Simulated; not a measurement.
**Variants of one calculation on LiCl (Fm-3m, 2 atoms in the cell)**

```
LiCl
1.0
    0.00000     2.50551     2.50551
    2.50551     0.00000     2.50551
    2.50551     2.50551     0.00000
Li Cl
1 1
Cartesian
  0.00000   0.00000   0.00000
  2.50551   2.50551   2.50551
```

Base run A: PBE0, PAW files made with PBE, self-consistent single point.

Its settings: basis.ecutwfc = 420 eV; kpoints.mp_grid.grid = 11 11 11; hamiltonian.xc = pbe0; hamiltonian.pseudopotentials = {kind: paw} (the program's default PAW files); scf.occupations.method = fixed.

The starting cell comes from a database of computed structures (which also holds hypothetical and non-ambient phases and stackings), without a prior relaxation at this level. Its lattice was rescaled by a random factor within 2.5 % of one. The program's pressure includes its estimate of the finite-basis (Pulay) stress.

ΔF is the free energy per atom less that of run A. A dash stands where there is no value to compare (another energy zero or no entropy term, no result, no spin, no clean gap, or a mesh too coarse for one). Total energies depend on the potentials, the functional and any Hubbard or dispersion term, so they are compared only between runs that share all of them.

These are the values that this program gave, and no reference. The shifted mesh of run D misses Γ, where LiCl has its direct gap, so its gap on the mesh comes out slightly too large.

| run | change | ΔF (meV/atom) | pressure (GPa) | gap on the mesh (eV) | k-points |
|---|---|---|---|---|---|
| A | base | 0.00 | 2.28 | 8.892 | 56 |
| B | hamiltonian.xc: pbe0 → pbe [PBE] | – | 3.13 | 6.753 | 56 |
| C | hamiltonian.xc: pbe0 → hse06 [HSE06] | – | 2.38 | 8.171 | 56 |
| D | kpoints.mp_grid.shift: default → 0 0 0.5 | 0.00 | 2.29 | 8.927 | 146 |
| E | scf.convergence.dr2_threshold: default (1e-07 eV) → 1e-05 eV | 0.00 | 2.29 | 8.892 | 56 |
| F | scf.self_checks: default → high | 0.00 | 2.28 | 8.892 | 56 |
| G | scf.mixing.algorithm: default (the program chose MSR1) → msr1; scf.mixing.ndim: default → 4 | 0.00 | 2.29 | 8.892 | 56 |
| H | scf.mixing.preconditioner: default (the program chose none) → resta; scf.mixing.eps_inf: default → 3 | 0.00 | 2.29 | 8.892 | 56 |

Run G against A: The free energy hardly moves (within 1 meV/atom), the pressure moves little (2.28 to 2.29 GPa) and the gap on the mesh stays at 8.892 eV.

Run B against A: The pressure goes from 2.28 to 3.13 GPa and the gap on the mesh goes from 8.892 to 6.753 eV.

Keys are those of the program.
